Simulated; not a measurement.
Cells marked so need not be the phases stable at ambient conditions, and some may be hypothetical.

The gap is the functional's own. No spin-orbit coupling. Mid-gap values are interpolated on the energy grid.

A. In7GeIrO8 (F-43m, not sure to be the ambient phase, 17 atoms a cell, 16.1 Å³ an atom, -5 GPa at this level), along the normal of (110)
B. Ca(BC)2 (I4/mcm, not sure to be the ambient phase, 10 atoms a cell, 10.6 Å³ an atom), along the normal of (111)
C. Li2GePbS4 (I-42m, not sure to be the ambient phase, 8 atoms a cell, 20.3 Å³ an atom), along the normal of (100)

Question: Order them by mid-gap decay constant of the slowest evanescent state (highest first) at the level r2SCAN.

Answer: C (0.21 1/Å), B (0.11 1/Å), A (0.07 1/Å)
